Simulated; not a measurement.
System: Br vacancy in CaBr2 (Pnnm) (charge state +1). Calculation: PBE, PAW (plane waves to 420 eV).

48-site cell at the relaxed PBE lattice, the Γ point alone, smearing 0.01 eV, spin-restricted, no finite-size correction. No zero-point or tunnelling terms. The charge state is imposed; whether it is stable for some Fermi level was not computed. Forms of the defect that were not tried may lie lower.

Barriers: single points on a 2×2×2 k-point mesh shifted by half a step at the bands' geometries (they differ from the bands' own by up to 0.08 eV, and are uncertain by about as much).

The step: a nearby Br atom hops onto the vacant site. Atoms about the jump, Cartesian Å from the middle of the jump, before and after:

```
atom     x0     y0     z0     x1     y1     z1
----  -----  -----  -----  -----  -----  -----
Br1   -1.53  -0.49  -1.05   1.53   0.49   1.05
Ca2   -0.41  -2.07   1.09  -0.05  -1.94   1.26
Ca3    3.31   1.82  -1.29   3.13   1.70  -1.11
Br4    1.70   0.54  -3.31   1.53   0.49  -3.27
Br5    1.34  -2.90  -1.05   1.16  -2.92  -1.11
Br6   -2.08   2.88   1.09  -2.02   2.78   1.03
Br7    1.24   3.84  -1.07   1.29   4.02  -1.11
Ca8   -0.20  -1.80  -3.30  -0.05  -1.94  -3.48
```

Question: Give the saddle-point geometry and the barrier.

Answer: 
| atom | x | y | z |
|---|---|---|---|
| Br1 | 0.35 | 0.37 | -0.13 |
| Ca2 | -0.15 | -2.04 | 1.19 |
| Ca3 | 2.84 | 1.56 | -1.18 |
| Br4 | 1.74 | 0.46 | -3.63 |
| Br5 | 1.12 | -3.19 | -1.14 |
| Br6 | -2.22 | 3.02 | 1.17 |
| Br7 | 1.27 | 4.04 | -1.13 |
| Ca8 | -0.01 | -1.88 | -3.41 |
It lies 0.38 eV above the start and 0.38 eV above the end. The saddle point's order was not checked.
